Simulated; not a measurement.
The reference is GaS (space group P6_3/mmc, No. 194; a = 3.579 Å, c = 15.565 Å; layered, stacked along the Cartesian z axis).

The values are results of r2SCAN+rVV10/PAW, no spin-orbit coupling, not measurements.

Carriers are added at fixed cell with a uniform background; the Fermi–Dirac width is that of 300 K.

One change was made to it. Results:

```csv
quantity,base,after
Fermi level relative to the doped band's edge (positive inside the band; to 0.05 eV),–,+0.40 eV
gap between the host's bands,1.86 eV,1.87 eV
largest internal atomic displacement,–,0.014 Å
gap character,"indirect, Γ → M","indirect, Γ → M"
```

### Question
Which of these changes matches the shifts?
A. electrons 7.0×10^21 cm⁻³
B. electrons 3.0×10^21 cm⁻³
C. holes 1.0×10^22 cm⁻³
D. electrons 1.0×10^22 cm⁻³
E. holes 3.0×10^21 cm⁻³

### Answer
B, electrons 3.0×10^21 cm⁻³. For comparison, the Fermi level from band edge in the other runs: electrons 1.0×10^22 cm⁻³ gives +0.75 eV; holes 3.0×10^21 cm⁻³ gives +0.70 eV; electrons 7.0×10^21 cm⁻³ gives +0.60 eV; holes 1.0×10^22 cm⁻³ gives +1.05 eV.

Carriers are added with a uniform compensating background; total energy and stress of such cells depend on the potential's zero and are not compared; many-body gap narrowing is missing at this level. No phonon test of stability was made.
